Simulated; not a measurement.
## A computed series for AlN: response to strain

Base system: AlN in the zinc blende structure (space group F-43m, No. 216; a = 4.3777 Å). Axes: x, y, z lie along the cube axes.

Strains are applied to the cell and any free atomic positions relax; under biaxial strain the out-of-plane vector relaxes too.

Method: PBEsol, no SOC.

Notes on the quantities. energy relative to the base: free energy F.

```csv
change,electron mass,energy relative to the base,gap character,out-of-plane strain,smallest direct gap
base,"0.52 mₑ along k, 0.32 mₑ across (at X)",0 meV/atom,–,–,4.06 eV
"biaxial strain −3.00 %, plane normal [001], relaxed out of plane",–,+18 meV/atom,"indirect, S₀–Γ (75 % along) → X",+3.06 %,4.21 eV
"biaxial strain −2.50 %, plane normal [001], relaxed out of plane",–,?,"indirect, S₀–Γ (75 % along) → X",?,?
"biaxial strain −1.00 %, plane normal [001], relaxed out of plane","0.51 mₑ along k, 0.32 mₑ across (at X)",+1.8 meV/atom,"indirect, Γ → X",+1.07 %,4.11 eV
"biaxial strain −0.50 %, plane normal [001], relaxed out of plane","0.51 mₑ along k, 0.32 mₑ across (at X)",+0.4 meV/atom,"indirect, Γ → X",+0.54 %,4.08 eV
"biaxial strain +1.00 %, plane normal [001], relaxed out of plane","0.50 mₑ along k, 0.33 mₑ across (at X)",+1.7 meV/atom,"indirect, Γ → M",-1.13 %,3.93 eV
"biaxial strain +1.50 %, plane normal [001], relaxed out of plane","0.49 mₑ along k, 0.33 mₑ across (at X)",+3.8 meV/atom,"indirect, Γ → M",-1.72 %,3.86 eV
"biaxial strain +2.00 %, plane normal [001], relaxed out of plane","0.48 mₑ along k, 0.34 mₑ across (at X)",+6.6 meV/atom,"indirect, Γ → M",-2.32 %,3.80 eV
"biaxial strain +2.50 %, plane normal [001], relaxed out of plane","0.47 mₑ along k, 0.34 mₑ across (at X)",+10 meV/atom,"indirect, Γ → M",-2.95 %,3.74 eV
"biaxial strain +3.00 %, plane normal [001], relaxed out of plane","0.46 mₑ along k, 0.35 mₑ across (at X)",+14 meV/atom,"indirect, Γ → M",-3.58 %,3.68 eV
```

**Question.** What belongs in the blanks?

**Answer.** 
- biaxial strain −2.50 %, plane normal [001], relaxed out of plane, energy relative to the base: +12 meV/atom
- biaxial strain −2.50 %, plane normal [001], relaxed out of plane, out-of-plane strain: +2.58 %
- biaxial strain −2.50 %, plane normal [001], relaxed out of plane, smallest direct gap: 4.18 eV

Masses are band curvatures over ±0.01 Å⁻¹ around the edge. Along k means along the line from Γ to the band edge. No phonon test of stability was made. This is not the structure that AlN has at room temperature and ambient pressure. k-point labels follow each cell's own Brillouin zone.
